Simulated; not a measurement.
Starting structure for a constructed model of the (111) surface of fcc Au, (√3x√3)R30° surface alloy, Si on one Au site of the top plane (bottom of the slab: a bare face, its two planes held).

```
CELL_PARAMETERS angstrom
      4.40939     2.54576     0.00000
     -4.40939     2.54576     0.00000
      0.00000     0.00000    28.00000
ATOMIC_POSITIONS crystal
  Au 0.00000 0.66667 0.28659
  Au 0.33333 0.33333 0.28659
  Au 0.66667 0.00000 0.28659
  Au 0.00000 0.33333 0.37231
  Au 0.33333 0.00000 0.37231
  Au 0.66667 0.66667 0.37231
  Au 0.00000 0.00000 0.45803
  Au 0.33333 0.66667 0.45803
  Au 0.66667 0.33333 0.45803
  Au 0.00000 0.66667 0.54375
  Au 0.33333 0.33333 0.54375
  Au 0.66667 0.00000 0.54375
  Au 0.00000 0.33333 0.62947
  Au 0.33333 0.00000 0.62947
  Au 0.66667 0.66667 0.62947
  Si 0.00000 0.00000 0.71341
  Au 0.33333 0.66667 0.71341
  Au 0.66667 0.33333 0.71341
```

Level of theory: PBE (plane waves to 420 eV, PAW).

Slab: 18 atoms, 12.0 Å thick at the start; k 9x9x1, smearing 0.1 eV, dipole-corrected; 6 atoms held, the rest relaxed; start symmetry kept, larger cells not searched; no spin, no spin-orbit, no U. Held atoms (counted from 1): 1, 2, 3, 4, 5, 6.

Which atoms move most when this structure relaxes, how far, and what energy is gained?

the energy falls by 0.092 eV. It is one candidate, not shown to be the stable structure of the face. Moves over a fifth of the largest (Å, atoms counted from 1):

```tsv
atom	Δx	Δy	Δz
Si16	0.00	0.00	-0.18
Au17	0.00	0.00	0.09
Au18	0.00	0.00	0.09
```

Path of the relaxation:

```json
[
 {"step": "1", "E − E_final (eV)": "0.092", "largest force component (eV/Å)": "0.502"},
 {"step": "2", "E − E_final (eV)": "0.015", "largest force component (eV/Å)": "0.200"},
 {"step": "3", "E − E_final (eV)": "0.000", "largest force component (eV/Å)": "0.020"},
 {"step": "4", "E − E_final (eV)": "0.000", "largest force component (eV/Å)": "0.020"}
]
```
